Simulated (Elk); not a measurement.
# Short convergence ladders for VMo (Cmm2, 2 atoms in the cell)

```xyz
2
Lattice="1.5296 -2.2129 0.0000 1.5296 2.2129 0.0000 0.0000 0.0000 4.2079" Properties=species:S:1:pos:R:3 pbc="T T T"
V      1.5296     0.0000     2.1539
Mo     0.0000     0.0000     0.0000
```

Base method: LDA (PW92), all-electron FP-LAPW, Elk's shipped species files, APW+lo basis with extra local orbitals in Elk 10.2.4.

Base settings: xctype = 3; rgkmax = 8; stype = 3; swidth = 0.00367493 Ha; ngridk = 6 6 4; gmaxvr = 14 1/bohr; nxlo = 2; lorbcnd = true; lmaxi = 2.

Core times come from one kind of shared machine, to one figure; runs under 30 s give none.

**The k-point mesh**

Only quantities that move along the ladder and can be compared are tabulated.

| ngridk | free energy less the last step's (meV/atom) | core time / last (rough) |
|---|---|---|
| 2 2 2 | -132.68 | – |
| 4 4 2 | -56.21 | – |
| 5 5 3 | -0.89 | – |
| 6 6 4 | -9.09 | 0.6 |
| 8 8 5 | -2.58 | 1.0 |
| 9 9 6 | 0.00 | 1 |

Coarsest ngridk that holds the free energy within 5 meV/atom: not settled: the last two steps still differ by 2.6 meV/atom, over half the tolerance, so the ladder does not show it.

**The k-point mesh at a smearing width of 0.02 eV**

In this ladder: swidth = 0.000734986 Ha.

Only quantities that move along the ladder and can be compared are tabulated.

```tsv
ngridk	free energy less the last step's (meV/atom)	core time / last (rough)
5 5 3	11.50	–
7 7 4	-10.66	0.1
10 10 6	-1.72	0.3
12 12 7	-0.43	0.5
17 17 10	0.00	1
```

Coarsest ngridk that holds the free energy within 1 meV/atom of the last step, with all finer ones: 12 12 7; the step before is off by 1.7 meV/atom.

**The k-point mesh at a smearing width of 0.3 eV**

In this ladder: swidth = 0.0110248 Ha.

Only quantities that move along the ladder and can be compared are tabulated.

| ngridk | free energy less the last step's (meV/atom) | core time / last (rough) |
|---|---|---|
| 5 5 3 | -1.82 | – |
| 7 7 4 | -3.42 | 0.3 |
| 10 10 6 | -2.08 | 0.8 |
| 12 12 7 | 0.00 | 1 |

Coarsest ngridk that holds the free energy within 1 meV/atom: not settled: the last two steps still differ by 2.1 meV/atom, so the ladder does not show it. Wider smearing should make the free energy converge faster with the mesh, yet 10 10 6 is no closer to the last step here than at 0.02 eV. Differences of this size are therefore probably numerical scatter between runs rather than k-point sampling error, and don't show that wide smearing needs a denser mesh.

On the base run: the starting cell comes from a database of computed structures (which also holds hypothetical and non-ambient phases and stackings), without a prior relaxation at this level. Its lattice was rescaled by up to half a per cent. One atom was moved a little off its site on purpose. Spin polarisation is off. Values depend on the basis (sphere radii, cutoffs, local orbitals), which need not be converged. Without a gap this mesh is coarse (it stands for a supercell whose shortest vector is 16 Å).
